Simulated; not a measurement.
Take HfO$_{2}$ in the fluorite structure (space group Fm-3m, No. 225; a = 5.0976 Å) as the base. Axes: x, y, z lie along the cube axes.

The values are results of PBE (PAW; 420 eV plane waves; no spin-orbit coupling), not measurements.

The change: a pure shear with ε_yz = ε_zy = -0.0115, atoms relaxed at fixed cell.

Predict the stress tensor and what it implies for the stiffness.

Stress of the strained cell less that of the base (GPa, compression positive):
```
   0.06    0.00    0.00
   0.00    0.08    1.49
   0.00    1.49    0.08
```

Then −Δσ/γ with γ = 2ε = -0.0230 gives relaxed-ion elastic constants: C44 ≈ 65 GPa.

No phonon test of stability was made. This is not the structure that HfO2 has at room temperature and ambient pressure.
